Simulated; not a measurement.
# How far PBE and r2SCAN part for Ti, uniaxial strain ε_xx = −0.26 %

The parent structure is Ti in the hcp (Mg type) structure (space group P6_3/mmc, No. 194; a = 2.9398 Å, c = 4.6540 Å; relaxed with 0.1 eV smearing). Axes: x lies along a and z along c of the hexagonal cell.

(Cell as relaxed with PBE.)

Levels (PAW): PBE (420 eV, without spin-orbit coupling); r2SCAN (500 eV, without spin-orbit coupling).

Each level relaxes its own structure.

| base | PBE | r2SCAN |
|---|---|---|
| volume per atom | 17.42 Å³ | 17.32 Å³ |
| lattice parameter a | 294.0 pm | 293.6 pm |
| band gap | zero | zero |

Modification: the cell is compressed by 0.26 % along x with no lateral relaxation; the atoms relax in the strained cell.

```json
[
 {"quantity": "pressure (mean of the normal stresses, compression positive)", "PBE": "0.3 GPa", "r2SCAN": "0.3 GPa"},
 {"quantity": "energy relative to the base (free energy F)", "PBE": "+0.1 meV/atom", "r2SCAN": "+0.1 meV/atom"}
]
```

The two agree on the pressure and energy relative to the base. Neither level is exact; r2SCAN is the comparison here, not a measurement.

Whether these cells are dynamically stable was not tested. All final runs are without spin polarisation.
